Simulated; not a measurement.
The parent structure is PbTiO3 in the cubic perovskite structure (space group Pm-3m, No. 221; a = 3.936 Å).

Perturbation: a hydrostatic pressure of 18 GPa.

Levels (PAW, earlier PAW set): r2SCAN (500 eV, no spin-orbit coupling); HSE06 (420 eV, no SOC).

The geometry is relaxed with r2SCAN.

| Item | Result |
|---|---|
| r2SCAN lowest conduction level above the VBM at special points | X 1.80 eV; Γ 1.80 eV; M 3.72 eV |

Problem. What does HSE06 give at this geometry for the lowest conduction level above the VBM at special points?

Solution. The lowest conduction level above the VBM at special points changes from X 1.80 eV; Γ 1.80 eV; M 3.72 eV to X 2.60 eV; Γ 2.60 eV; M 4.74 eV.

Single points use the geometry relaxed with r2SCAN. Their cutoffs differ, which shifts pressures a little. HSE06 was sampled on its mesh, a few special points and the semilocal edge points, so its gap is an upper bound. The levels and masses belong to the bands next to the band gap. Load acts through the strain it causes; cell and atoms are relaxed under it. Stability against distortions was not tested. Competing high-pressure phases were not computed. All final runs are without spin polarisation. Many cubic perovskites are stable only at high temperature; tilts and polar distortions were not tested. This is not the structure that PbTiO3 has at room temperature and ambient pressure.
